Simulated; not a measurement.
Surface: alpha-Al2O3(0001), fully hydroxylated, (sqrt3 x sqrt3)R30 cell, 3 oxygen layers, lowest OH layer fixed; cell 8.3 x 8.3 Å at 120°; about 4 Å thick over the host's atoms, 18 atoms held. These are PBE-D3(BJ) (plane waves to 420 eV, PAW) values and carry that method's errors. Sampling: 1x1x1 k points. The slab states were run without spin polarisation. Slab thickness, cell and mesh are as stated and are not converged limits. Energies are static: no zero-point or thermal part. Each state was relaxed from one prepared geometry.

One H2O a cell is brought to the surface left by an earlier step (the surface fragment of TMA exchanges a second ligand with a neighbouring O-H group), after CH4 has left. Relaxed result near the molecule:

```
atom     x (Å)   y (Å)  z (Å)
------  ------  ------  -----
O(1)    -1.835   2.791  6.291
O(3)    -3.885   4.250  6.256
O(4)    -6.293   0.046  6.184
O(6)    -8.755   1.299  6.166
O(7)    -4.072   1.475  6.264
O(8)    -6.430   2.769  6.156
Al(9)   -2.366   1.418  5.248
Al(11)  -7.196   1.356  5.261
Al(13)  -2.408   4.144  5.001
H(52)   -6.755  -0.814  6.259
H(54)   -8.699   0.973  7.074
H(55)   -4.839   2.050  5.976
H(56)   -6.638   2.672  7.110
Al(a0)  -3.333   2.931  7.239
C(a9)   -3.481   2.832  9.184
H(a10)  -4.438   3.240  9.546
H(a11)  -3.397   1.796  9.550
H(a12)  -2.687   3.411  9.678
O(d0)   -6.629   1.378  8.529
H(d1)   -6.319   0.747  7.824
H(d2)   -5.894   1.433  9.159
```

### Question
What is the adsorption energy against the free H2O and the slab before, and how much of it is dispersion?

### Answer
-0.69 eV (negative: bound); the D3 term gives -0.19 eV of it. Its closest contacts to the rest of the cell: H(d1)...O(4) 1.78 Å, O(d0)...H(56) 1.92 Å, H(d1)...H(56) 2.08 Å.

Here TMA is trimethylaluminium monomer, Al(CH3)3.
